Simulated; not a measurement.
**Nb_Si (silicon host)**

Calculation: PBE, PAW (plane waves to 420 eV). A 2×2×2 supercell of 64 sites was used; the energies come from a 2×2×2 shifted sampling of its zone. Site at the start: the Si site. Finite-size correction: monopole term and site-potential alignment. Dielectric constants: PBE linear response of the host. Host gap at this level: 0.61 eV. A cell of this size leaves errors of a few tenths of an eV. The semilocal functional narrows the gap, so deep levels can fall outside it. Spin–orbit coupling is left out. Each state is the lowest found from its start.

Formation energies E_f are given with the Fermi level at the valence-band maximum. Chemical conditions: impurity bounded by its compound with the host (Δμ(Si) = 0.00 eV, Δμ(Nb) = -1.10 eV, bounded by Nb5Si3 (I4/mcm); only phases computed here count; NbSi2, the silicide that coexists with silicon, isn't among them, so the true bound on Δμ(Nb) is lower and the formation energies below are too low; the transition level doesn't depend on this). Reference phases: Nb: bcc Nb, Si: silicon.

| charge | moment (μB) | point group | largest move off a lattice site (Å) | image correction with alignment (eV) | E_f, impurity bounded by its compound with the host (eV) | above the lowest spin state (eV) |
|---|---|---|---|---|---|---|
| +2* | quenched | – | 0.17 | – | – | 0.00 |
| +1† | not spin-polarised | – | 0.15 | 0.26 | – | 0.00 |
| 0 | 1.0 | Td | 0.14 | 0.00 | 4.30 | 0.00 |
| −1 | 2.0 | Td | 0.13 | -0.01 | 4.63 | 0.00 |
| −1† | not spin-polarised | – | 0.16 | -0.01 | – | 0.32 |

* At this level the carrier isn't localised at the defect: at charge +2 holes occupy the valence band. Such a state is shallow or no state of the defect, and this cell gives it no level.

† Not settled in this cell, so no level is given: charge +1, and charge −1 without spin polarisation: level within 0.1 eV of a band edge or past it. The spin-polarised state at charge −1 is settled.

Point groups are those of the whole cell at tolerances of 0.03 and 0.1 Å ("near" where only the looser one holds); none is given for unsettled states.

Starting moments that weren't kept: charge +2 began with 1 μB and ended with 0.0.

Transition levels above the valence-band maximum: ε(0/−1) = 0.34 eV. On the lower envelope of the bound states, inside the gap: (0/−1) at 0.34 eV.

All states together cost roughly 80 core-minutes.
